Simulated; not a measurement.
Response to strain in KTaO3

The reference is KTaO3 in the cubic perovskite structure (space group Pm-3m, No. 221; a = 3.9853 Å). Axes: x, y, z lie along the cube axes.

The cell is stretched along z with its x and y lengths held fixed. Symmetry (P4/mmm) keeps the atoms at their centrosymmetric sites, so polar off-centring is excluded.

All numbers come from PBEsol/PAW, no SOC.

Notes on the quantities. energy relative to the base: free energy F.

```csv
uniaxial strain ε_zz (%),energy relative to the base (meV/atom)
0,0.0
0.6,0.6
1.2,2.5
2.4,?
3,14.5
```

Question: Fit ΔE = Aε² + Bε³ (ε in %) to the rows shown and predict the withheld row.

Answer: Least squares on the printed values gives A = 1.81 and B = -0.065 meV/atom (largest residual 0.0 meV/atom); this predicts 9.5 meV/atom, and the run gives 9.5 meV/atom, in agreement.

Stability against distortions was not tested.
